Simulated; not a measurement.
Adsorption energy and surface dipole of H on the 1x1 (100) surface of rock-salt NbC (cut with top plane C + Nb), one in a 2x2 cell, started at the site 'top Nb', worked from the runs' numbers; total energies count from the potentials' own zero.

The numbers are results of PBE (plane waves to 420 eV, PAW), not measurements.

Set-up: 33 atoms, 6.8 Å thick at the start under the adsorbate (thin: gaps and levels are the slab's own); mesh 5x5x1; 0.1 eV smearing; dipole correction on; 16 atoms held, the rest relaxed; held to the start's symmetry, so lower structures may exist; no spin, no spin-orbit, no U, no dispersion correction. At the end it is bonded to Nb. In PBE this state lies 0.05 eV over the lowest of the starts that converged ('top C').

| quantity | value |
|---|---|
| slab with the adsorbate | -76877.453 eV |
| clean slab, same cell and mesh | -76861.930 eV |
| reference, ½ H2(g) | -15.872 eV |
| area of the cell | 40.23 Å² |
| change of the step from the bottom to the top vacuum level | 1.106 eV |

### Question
What is the adsorption energy against this reference?

### Answer
E(slab + adsorbate) − E(slab) − E(reference) = 0.35 eV, so in this state the adsorbate is less stable than in the reference, at a coverage of 2.49 a nm².

### Question
What dipole does adsorption add to the slab along the outward normal (Helmholtz relation, ε₀ = 0.005526 e/(V·Å))?

### Answer
p = −ε₀·A·ΔV = -0.246 e·Å = -1.18 D; its negative end points to the vacuum, which raises the vacuum level.
